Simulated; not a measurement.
Results of r²SCAN (PAW) for cubic perovskite RbZnF3.

Run with plane-wave cutoff 560 eV, 8×8×8 k mesh, Fermi–Dirac smearing 0.01 eV, scalar-relativistic PAW data made under PBE.

Pressure at four volumes; x = ln(V/13.855 Å³). One pressure is withheld.

```json
[
 {"V (Å³/atom)": "13.023", "x": "-0.0619", "P (GPa)": "5.95"},
 {"V (Å³/atom)": "13.855", "x": "0.0000", "P (GPa)": "0.00"},
 {"V (Å³/atom)": "14.409", "x": "0.0392", "P (GPa)": "-2.98"},
 {"V (Å³/atom)": "14.686", "x": "0.0582", "P (GPa)": "?"}
]
```

### Question
Pass a parabola P(x) through the three rows shown, estimate the bulk modulus and its pressure derivative near zero pressure, and predict the withheld pressure.

### Answer
Slopes between the rows: (0.00 − (5.95))/(0.0000 − (-0.0619)) = -96.12 and (-2.98 − (0.00))/(0.0392 − (0.0000)) = -76.02 GPa. Their difference over the span 0.1011 is c = 20.10/0.1011 = 198.8 GPa, so P(x) = 5.95 + (-96.12)(x − (-0.0619)) + 198.8 (x − (-0.0619))(x − (0.0000)). At the middle row B = −dP/dx = −[-96.12 + 198.8 × 0.0619] = 83.8 GPa, and B′ = dB/dP = 2c/B = 4.7. At x = 0.0582 the parabola gives -4.20 GPa; the run gives -4.23 GPa. The Birch–Murnaghan fit to the energies at all volumes has B0 = 83.3 GPa and B′ = 4.7.
